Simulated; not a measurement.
# GeF4, pressure series

Start from GeF4 (space group I-43m, No. 217; a = 5.6287 Å).

Cell and atoms are relaxed at each pressure.

All numbers come from plane-wave PAW DFT at the PBEsol level (unnamed code 420 eV), no spin-orbit coupling, earlier PAW set.

Candidates:
(a) pressure 10 GPa
(b) pressure 3 GPa
(c) pressure 7.5 GPa
(d) pressure 1.5 GPa
(e) pressure 0.3 GPa

Before the change:

The band gap comes out as 5.68 eV.

Task: Order them by band gap, lowest first.

Result: (a) pressure 10 GPa (4.76 eV), (c) pressure 7.5 GPa (4.87 eV), (b) pressure 3 GPa (5.15 eV), (d) pressure 1.5 GPa (5.32 eV), (e) pressure 0.3 GPa (5.57 eV)

Load acts through the strain it causes; cell and atoms are relaxed under it. No phonon test of stability was made. No other phases were tried under pressure.
